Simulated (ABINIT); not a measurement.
Short convergence ladders for I (Cm, 4 atoms in the cell)

```yaml
crystal:
  lattice:
    - [2.40218, -3.64590, 0.00000]
    - [2.40218, 3.64590, 0.00000]
    - [0.00000, 0.00000, 9.81937]
  atoms:
    - { symbol: I, position: [0.84600, 0.84600, 0.88809] }
    - { symbol: I, position: [0.65400, 0.65400, 0.38300] }
    - { symbol: I, position: [0.34600, 0.34600, 0.61700] }
    - { symbol: I, position: [0.15400, 0.15400, 0.11700] }
```

Base method: PBE, PAW (JTH v2.0 PBE PAW) (plane waves; ABINIT).

Base settings: pseudos = [I.GGA_PBE-JTH.xml]; ecut = 20 Ha; pawecutdg = 40 Ha; pawxcdev = 0; occopt = 3; tsmear = 0.02 eV; ngkpt = 3 3 1; nshiftk = 1; shiftk = 0 0 0; potentials = JTH v2.0 PBE PAW.

The count of work is k-points × plane waves × bands × iterations; it is no time. Core times come from one kind of shared machine, to one figure; runs under 30 s give none.

**The k-point mesh**

Only quantities that move along the ladder and can be compared are tabulated.

```tsv
ngkpt	free energy less the last step's (meV/atom)	pressure (GPa)	largest difference of a force vector from the last step's (eV/Å)	gap on the mesh (eV)	count of work / last	core time / last (rough)
2 2 1	-24.15	1.22	0.275	1.232	0.0089	0.03
3 3 1	-49.91	0.85	0.152	1.281	0.022	0.06
4 4 2	1.72	1.27	0.017	1.194	0.083	0.1
5 5 2	1.07	1.26	0.006	1.250	0.11	0.09
7 7 3	-0.04	1.25	0.000	1.231	0.26	0.2
9 9 4	0.00	1.25	0.000	1.216	0.57	0.4
11 11 5	0.00	1.25	0.000	1.211	1.0	1
```

Coarsest ngkpt that holds the pressure within 0.1 GPa of the last step, with all finer ones: 4 4 2, at 0.083 of the last step's count of work and about 0.1 of the last step's time; the step before is off by 0.40 GPa.

Coarsest ngkpt that holds the forces within 0.005 eV/Å of the last step, with all finer ones: 7 7 3, at 0.26 of the last step's count of work and about 0.2 of the last step's time; the step before is off by 0.006 eV/Å.

The gap on the mesh jumps up and down from mesh to mesh; it is no smooth measure of convergence.

**The SCF threshold**

In this ladder: tolvrs = default.

The mesh stays at the base's, so the ladder's end is converged at best in this setting alone.

Only quantities that move along the ladder and can be compared are tabulated; the gap is left out on so coarse a mesh.

```csv
toldfe,pressure (GPa),largest difference of a force vector from the last step's (eV/Å),count of work / last,core time / last (rough)
0.0037 Ha,0.93,0.008,0.089,–
0.00037 Ha,0.89,0.003,0.11,–
3.7e-05 Ha,0.89,0.003,0.11,–
3.7e-07 Ha,0.85,0.000,0.20,0.3
3.7e-09 Ha,0.85,0.000,0.24,0.3
3.7e-12 Ha,0.85,0.000,0.36,0.3
3.7e-14 Ha,0.85,0.000,1.0,1
```

Coarsest toldfe that holds the pressure within 0.05 GPa of the last step, with all finer ones: 0.00037 Ha, at 0.11 of the last step's count of work; the step before is off by 0.08 GPa.

Coarsest toldfe that holds the forces within 0.005 eV/Å of the last step, with all finer ones: 0.00037 Ha, at 0.11 of the last step's count of work; the step before is off by 0.008 eV/Å.

On the base run: the starting cell has typed, rounded lattice constants, without a prior relaxation at this level. Its lattice was rescaled by up to half a per cent. One atom was moved a little off its site on purpose. Spin-orbit coupling is off. In the base run, forces exceed 1 eV/Å. Another mesh or the band path of this cell gives a smaller gap, so this value is not converged in the mesh.
